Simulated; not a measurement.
One structure in several materials: (0001) film, 4 layers, bare. Model cells with vacuum, each cut from its own PBE crystal and relaxed in the symmetry of the start; in-plane lattice held, smallest surface cell. Spin was allowed only where a name says so.

Candidates: Mg (hcp); Ti (hcp), spin-polarised, net moment 1.2 μB; Co (hcp), spin-polarised, net moment 6.8 μB; Zn (hcp). Scalar-relativistic, no spin-orbit coupling.

Q: Put the candidates in order of work function, lowest first, for PBE.

A: Mg (hcp) (3.8 eV), Zn (hcp) (4.0 eV), Ti (hcp), spin-polarised, net moment 1.2 μB (4.3 eV), Co (hcp), spin-polarised, net moment 6.8 μB (5.0 eV)
